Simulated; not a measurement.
The reference is CsPbF₃ in the cubic perovskite structure (space group Pm-3m, No. 221; a = 4.8142 Å).

The change: a hydrostatic pressure of 10 GPa.

Levels (PAW): PBEsol (420 eV, without spin-orbit coupling); PBEsol+SOC (420 eV, spin-orbit coupling included).

The geometry is relaxed with PBEsol.

| Property | Value |
|---|---|
| PBEsol hole mass | 0.23 mₑ (at R) |
| PBEsol band gap | 1.79 eV |

With PBEsol+SOC at the same geometry, the hole mass changes from 0.23 mₑ (at R) to 0.19 mₑ (at R); the electron mass is 0.22 mₑ (at R); the band gap shrinks by 1.00 eV (1.79 eV → 0.79 eV).

Single points use the geometry relaxed with PBEsol. The spin-orbit shifts are approximate. Spin-orbit coupling, missing from the scalar runs, can matter with Pb. Load acts through the strain it causes; cell and atoms are relaxed under it. Effective masses come from finite differences of ±0.01 Å⁻¹. Whether these cells are dynamically stable was not tested. No other phases were tried under pressure. Many cubic perovskites are stable only at high temperature; tilts and polar distortions were not tested.
